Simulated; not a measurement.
System: ZrO2 (Pca2₁, No. 29). Method: PBE-D3(BJ) (PAW).

Run with plane-wave cutoff 500 eV, 8×8×8 k mesh, Fermi–Dirac smearing 0.05 eV, scalar-relativistic PAW data made under PBE.

Cell (relaxed at this level):

ZrO$_{2}$ is taken in the orthorhombic space group Pca2₁ (No. 29), Pearson symbol oP12. Cell: a = 5.285 Å, b = 5.070 Å, c = 5.095 Å, α = 90.00°, β = 90.00°, γ = 90.00°. Zr on 4a is surrounded by 7 O at 2.038–2.264 Å. O1 on 4a has 2 Zr at 2.132–2.145 Å and 2 Zr at 2.257–2.264 Å. O2 on 4a is surrounded by 1 Zr at 2.038 Å and 2 Zr at 2.159–2.162 Å (trigonal planar). (Neighbours: up to the widest gap in distance over summed covalent radii, below 1.35, at either atom; cation-cation and far metal-metal contacts left out.)

Estimate the band gap that the calculation returns.


- band gap = 3.88 eV (on the SCF k mesh)

Spin–orbit coupling is not included.

Static lattice: no zero-point or thermal effects.
